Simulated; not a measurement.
The parent structure is CdTe in the rock salt structure (space group Fm-3m, No. 225; a = 6.000 Å; relaxed with 0.1 eV smearing). Axes: x, y, z lie along the cube axes.

Structures relaxed with PBEsol, without spin-orbit coupling.

Base:

Simulated powder pattern, Cu Kα1, λ = 1.54056 Å (kinematic, ideal powder, no thermal factors, no anomalous dispersion; the 10 strongest lines at most, above 2 %, up to 2θ = 90°):

```csv
2θ (°),I/Imax (%),hkl
29.75,100,(200)
42.58,74,(220)
52.81,26,(222)
61.79,12,(400)
70.07,33,(420)
77.94,24,(422)
```

After one change:

Simulated powder pattern, Cu Kα1, λ = 1.54056 Å (kinematic, ideal powder, no thermal factors, no anomalous dispersion; the 10 strongest lines at most, above 2 %, up to 2θ = 90°):

| 2θ (°) | I/Imax (%) |
|---|---|
| 29.75 | 100 |
| 42.28 | 13 |
| 42.58 | 49 |
| 42.89 | 12 |
| 52.55 | 13 |
| 53.07 | 13 |
| 61.79 | 12 |
| 70.07 | 22 |
| 77.52 | 8.2 |
| 78.36 | 7.9 |

Q: Which of these changes matches the shifts?
(A) uniaxial strain ε_zz = −3.46 %
(B) tensor shear ε_xy = −0.68 %
(C) biaxial strain −0.66 %, plane normal [001], relaxed out of plane
(D) isotropic strain −0.20 %

A: B, tensor shear ε_xy = −0.68 %. Its volume per atom is 27.01 Å³ against 27.01 Å³, and its space group is Immm (No. 71).

Whether these cells are dynamically stable was not tested. The final runs are not spin-polarised. This is not the structure that CdTe has at room temperature and ambient pressure.
